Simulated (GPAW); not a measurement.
σxx against uniaxial strain in rock-salt ZrC (space group 225): C11 (GPAW, PBE)

```yaml
crystal:
  lattice:
    - [0.00000, 2.35161, 2.35161]
    - [2.31633, 0.00000, 2.35161]
    - [2.31633, 2.35161, 0.00000]
  atoms:
    - { symbol: Zr, position: [0.00000, 0.00000, 0.00000] }
    - { symbol: C, position: [0.50000, 0.50000, 0.50000] }
```

Method: PBE, GPAW PAW datasets PBE (gpaw-data 1.0.1) (plane waves; GPAW). Settings: mode = pw; ecut = 1040 eV; xc = PBE; kpts = 24 24 24; mesh shift (steps) = 0 0 0; occupations.name = fermi-dirac; occupations.width = 0.05 eV; nbands = -6; convergence.density = 1e-06 e/electron; convergence.energy = 1e-06 eV/electron; symmetry.symmorphic = false; symmetry.tolerance = 0.0005; maxiter = 150. The cell above is the first row's. The rows stretch one cube axis (x) by the strain ε and hold the other two. Stress is positive in tension. In all rows fractional positions and the k mesh are held.

```csv
ε (%),σxx (GPa)
-1.5,-7.45
-1.0,-4.80
-0.5,-2.29
0.0,0.10
0.5,2.35
1.0,4.49
1.5,6.51
2.0,?
```

**Question.** Using a parabola, estimate the missing σxx at ε = 2.0 from the other rows, showing the fit.

**Answer.** Least squares gives σxx = 0.096 + 4.6500·ε - 0.2514·ε². Residuals (row less fit): -0.005, 0.005, 0.002, 0.004, -0.008, -0.005, 0.005; standard error 0.007 (degrees of freedom: 4). The slope at ε = 0, 4.6500 GPa per cent, gives C11 ≈ 100 × 4.6500 = 465 GPa, for the static lattice. At the withheld row, σxx = 0.096 + 4.6500 × 2.0 - 0.2514 × 2.0² = 8.390 GPa. The calculation gives 8.42 GPa, 0.030 GPa above the prediction (0.2 % of the range of σxx in the table). The row lies outside the fitted rows, so this is an extrapolation. From the scatter of the fitted rows alone, a prediction at this place has a standard error of 0.013 GPa, so the miss is 2.4 times that.

Carrying the step between the two nearest rows on in a straight line would have given 8.53, off by 0.11; series whose last step already gives the withheld value aren't shown. The reference cell has the volume at which an earlier scan in this program and functional put its minimum by a fit. The runs keep the symmetry of the cell, so they don't test it for distortions. The unstrained cell stands at a pressure of -0.10 GPa, and the constants belong to that pressure. By symmetry this strain leaves no force on the atoms; the largest in the rows is 0.000 eV/Å. Without a gap such slopes are sensitive to mesh and smearing. Cutoffs and mesh are single choices, not tested for convergence of this quantity. Series with a scatter that would blur these digits, or in which a gap closes, are not shown. Strain series were run only where this level's volume lies within 10 % of a first guess from the measured size.
